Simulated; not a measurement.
## N on the 1x1 (10-10) surface of wurtzite GaN (cut with top plane Ga + N), one in a 2x1 cell, started at the site 'bridge Ga-Ga-Ga-N-N-N (span 3.3 Å)'

Host crystal: wurtzite GaN, with a band gap (PBE, scalar-relativistic without spin-orbit coupling).

These are PBE (plane waves to 420 eV, PAW) values and carry that method's errors.

Model: 33-atom slab, 9.3 Å thick at the start under the adsorbate (thin: gaps and levels are the slab's own), 3x4x1 mesh, Fermi-Dirac 0.01 eV, dipole correction, 16 atoms held, the rest relaxed; held to the start's symmetry, so lower structures may exist; spin-polarised, ending with about 3.0 μB a cell, a value that depends on the mesh; orders that need a larger cell were not tried, no spin-orbit, no U, no dispersion correction. The slab shows no gap over 0.04 eV on its mesh. At the end it is bonded to 2 Ga. In PBE this state lies 1.94 eV over the lowest of the starts that converged ('top N', where the adsorbate paired with a surface N atom).

```
Property                                                                                                                                          Value
--------------------------------------------------------------------------------------  ---------------------------------------------------------------
adsorption energy against ½ N2(g)                                                                                                               4.29 eV
change of the step from the bottom to the top vacuum level, against the clean slab                                                              0.45 eV
energy released by relaxation                                                                                                                   2.42 eV
height of the binding atom over the mean of the host atoms within 0.3 Å of the top one                                                         143.3 pm
nearest host atoms of the binding atom                                                                          Ga at 2.04 Å, Ga at 2.04 Å, N at 2.46 Å
largest move of a host atom                                                                                                                      0.34 Å
note                                                                                    in the relaxation the adsorbate left its starting site by 1.3 Å
cost                                                                                                                            roughly 28 core-minutes
```

A negative adsorption energy means that the adsorbate is more stable on the surface than in its reference.
